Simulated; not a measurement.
Troubleshooting the program: a failed run on Bi (P-1, 2 atoms in the cell). The aim is a self-consistent single point with DFT, PBE, plane waves, PAW files.

Cell that was meant: a = 4.7465 Å, b = 4.7465 Å, c = 4.7465 Å, α = 57.28°, β = 57.28°, γ = 57.28°.

Part of the input:

Input:
```yaml
kpoints:
  mp_grid: { grid: [7, 7, 7] }
hamiltonian:
  xc: pw91
  pseudopotentials: { paw: { folder: ./paw }, kind: paw }
scf:
  occupations: { method: fermi_dirac, width: 0.1 }
```

The program printed (abridged):

```
Error: YAML parse error: error: line 13 column 7: hamiltonian.xc: unknown variant `pw91`, expected one of `lda`, `lda-pw`, `pw92`, `pbe`, `pbesol`, `rpbe`, `revpbe`, `blyp`, `pbe0`, `revpbe0`, `b3lyp`, `b3lyp5`, `hse06`, `wpbeh`, `hiss`, `lc_wpbe`, `cam_b3lyp`, `hf`, `r2scan`, `r2scanh`, `r2scan0`, `r2scan50`
  --> <input>:13:7
   |
11 |   mp_grid: { grid: [7, 7, 7] }
12 | hamiltonian:
13 |   xc: pw91
   |       ^ hamiltonian.xc: unknown variant `pw91`, expected one of `lda`, `lda-pw`, `pw92`, `pbe`, `pbesol`, `rpbe`, `revpbe`, `blyp`, `pbe0`, `revpbe0`, [...]
14 |   pseudopotentials: { paw: { folder: ./paw }, kind: paw }
15 | scf:
   |
```

Q: Read the log: what does the program object to, and what is the fix?

A: The fault is a value that the program does not know. The key takes a closed list of words, and PW91, a functional of its own and not another name for PBE, isn't among them. To fix it, set `pbe`, since the aim is a PBE run. The program stopped before any SCF iteration.

The sound input it was made from differs as follows (other fixes are possible):
```diff
-  xc: pw91
+  xc: pbe
```

With that input, the run converged in 8 iterations: free energy E − TS (on the zero of these files) -24798.4774 eV; pressure 1.64 GPa; largest force (vector length) 0.198 eV/Å (DFT, PBE, plane waves, PAW files).

On the sound input: the starting cell has typed, rounded lattice constants, without a prior relaxation at this level. Its atoms were displaced at random from the sites of space group no. 166. The program's pressure includes its estimate of the finite-basis (Pulay) stress.
